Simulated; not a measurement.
The parent structure is Re in the hcp (Mg type) structure (space group P6_3/mmc, No. 194; relaxed with 0.1 eV smearing).

```
CELL_PARAMETERS angstrom
      2.77642     0.00000     0.00000
     -1.38821     2.40445     0.00000
      0.00000     0.00000     4.48093
ATOMIC_POSITIONS crystal
  Re 0.66667 0.33333 0.75000
  Re 0.33333 0.66667 0.25000
```

Cartesian axes are those of the cell as printed.

Calculations: unnamed code, PBE, PAW, cutoff 420 eV, scalar-relativistic without spin-orbit coupling.

For the base:

| Property | Result |
|---|---|
| Shortest interatomic distance | 2.755 Å |
| Band gap | zero |

Perturbation: a pure shear with ε_xz = ε_zx = 0.0143; the atoms relax in the strained cell.

**Question.** How does this affect the stress, energy relative to the base, shortest interatomic distance and band gap?

**Answer.** The stress (xx, yy, zz, yz, xz, xy; compression positive) is (0.1, 0.3, 0.3, 0.0, -4.6, 0.0) GPa; the energy goes up by 6.1 meV/atom; the shortest interatomic distance decreases by 0.0314 Å (2.755 Å → 2.723 Å); the band gap remains zero.

No phonon test of stability was made. The final runs are not spin-polarised.
